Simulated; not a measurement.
## F_O in spinel MgAl2O4

These are PBE, PAW (plane waves to 420 eV) values and carry that method's errors. The supercell holds 56 host sites (1×1×1 repeats of the unit cell), with a 2×2×2 Γ-centred k-point sampling for the final energies. Site at the start: the O site. Finite-size correction: monopole term and site-potential alignment. Dielectric constants: PBE linear response of the host. A cell of this size leaves errors of a few tenths of an eV.  Spin–orbit coupling is left out. Each state is the lowest found from its start.

```tsv
charge	moment (μB)	point group	largest move off a lattice site (Å)	image correction with alignment (eV)
+1	not spin-polarised	C3v	0.15	0.27
0*	quenched	C3v	0.14	–
−1*	not spin-polarised	near C3v	0.14	–
```

* At this level the carrier isn't localised at the defect: at charge 0 electrons occupy the conduction band; at charge −1 electrons occupy the conduction band. Such a state is shallow or no state of the defect, and this cell gives it no level.

Point groups are those of the whole cell at tolerances of 0.03 and 0.1 Å ("near" where only the looser one holds); none is given for unsettled states.

Starting moments that weren't kept: charge 0 began with 1 μB and ended with 0.0.

Flagged in the runs: a host whose relaxation on this sampling wasn't shown to rest.

All states together cost around 25 core-minutes (rough).
